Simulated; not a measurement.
## Effect of uniaxial strain ε_zz = +3.00 % on Au

The reference is Au in the fcc (Cu type) structure (space group Fm-3m, No. 225; a = 4.158 Å; relaxed with 0.1 eV smearing). Axes: x, y, z lie along the cube axes.

Perturbation: the cell is stretched by 3.00 % along z with no lateral relaxation; the atoms relax in the strained cell.

Calculations: PBE, no spin-orbit coupling. k-mesh 27×27×27 (Γ-centred); smearing 0.1 eV (Fermi–Dirac).

Volume per atom: 18.51 Å³ (base 17.97 Å³)
Space group: I4/mmm (No. 139) (base Fm-3m (No. 225))
Energy relative to the base (free energy F): +7.1 meV/atom
Pressure (mean of the normal stresses, compression positive): -3.7 GPa (base 0.0 GPa)
Band gap: zero (base zero)
Stress (xx, yy, zz, yz, xz, xy; compression positive): (-3.6, -3.6, -4.1, 0.0, 0.0, 0.0) GPa

Cost of the whole job for the changed cell (relaxation, final SCF and bands): roughly 40 core-seconds.

Whether these cells are dynamically stable was not tested.
